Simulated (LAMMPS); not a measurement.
LAMMPS 22 Jul 2025, classical MD, Tersoff (Si.tersoff): Si, 2744 atoms.

| Item | Value |
|---|---|
| task | MD, nve |
| potential | Tersoff, Si.tersoff |
| copies of the repeat unit | 7×7×7 |
| shape (slab and sphere leave vacuum in the box) | bulk |
| steps | 2000 |
| timestep | 1 fs |
| thermo | 50 |
| newton | on (default) |
| atom_modify sort (bins of 2 Å where set) | 1000 (default) |
| comm_style | brick (default) |
| box | 38.0 × 38.0 × 38.0 Å |
| start | generated diamond lattice, warmed in an untimed run |

All runs start from one configuration, warmed at this fixed volume for 1000 steps under a thermostat at 600 K. The run at a skin of 2 Å has a mean temperature of 601 K and a mean pressure of -0.4 GPa.

One run each, on a shared machine, so no times are given.

With neigh_modify every 1 delay 0 check yes, skins of 0.1, 0.3, 0.5, 1, 1.5, 2, 3 Å were run. Further schedules:
- skin 1 Å, every 10 delay 0 check yes
- skin 1 Å, every 100 delay 0 check no
- skin 2 Å, every 1 delay 10 check yes
- skin 0.3 Å, every 1 delay 10 check yes
- skin 1 Å, every 20 delay 0 check no
- skin 0.3 Å, every 10 delay 0 check yes
- skin 2 Å, every 10 delay 0 check yes

A schedule rebuilds too seldom if it shows a dangerous build, rebuilds less often than the check at every step does at that skin, or fails.

Task: How often does the distance check rebuild the lists at each skin, and which schedules rebuild too seldom?

Result: With the check at every step the rebuilds are 663 at 0.1 Å, 231 at 0.3 Å, 139 at 0.5 Å, 62 at 1 Å, 31 at 1.5 Å, 19 at 2 Å, 0 at 3 Å. Too seldom: skin 1 Å, every 10 delay 0 check yes; skin 1 Å, every 100 delay 0 check no; skin 0.3 Å, every 1 delay 10 check yes; skin 0.3 Å, every 10 delay 0 check yes; skin 2 Å, every 10 delay 0 check yes (by one rebuild).

```
setting                                 rebuilds  dangerous builds  list entries an atom  change of the total energy (meV/atom)
--------------------------------------  --------  ----------------  --------------------  -------------------------------------
skin 0.1 Å, every 1 delay 0 check yes        663                 —                  4.03                                +0.0025
skin 0.3 Å, every 1 delay 0 check yes        231                 —                  4.40                                +0.0025
skin 0.5 Å, every 1 delay 0 check yes        139                 —                  6.50                                +0.0025
skin 1 Å, every 1 delay 0 check yes           62                 —                  16.6                                +0.0025
skin 1.5 Å, every 1 delay 0 check yes         31                 —                  25.6                                +0.0025
skin 2 Å, every 1 delay 0 check yes           19                 —                  28.8                                +0.0025
skin 3 Å, every 1 delay 0 check yes            0                 —                  45.4                                +0.0025
skin 1 Å, every 10 delay 0 check yes          53                 0                  16.6                                +0.0025
skin 1 Å, every 100 delay 0 check no          20       not counted                  16.6                                  +0.20
skin 2 Å, every 1 delay 10 check yes          19                 0                  28.8                                +0.0025
skin 0.3 Å, every 1 delay 10 check yes       200               200                  4.40                                +0.0025
skin 1 Å, every 20 delay 0 check no          100       not counted                  16.6                                +0.0025
skin 0.3 Å, every 10 delay 0 check yes       200               200                  4.40                                +0.0025
skin 2 Å, every 10 delay 0 check yes          18                 0                  28.8                                +0.0025
```

Where the energy changes as in the checked runs, the late rebuilds cost nothing that shows in this run. List entries are as LAMMPS prints them (Ave neighs/atom).
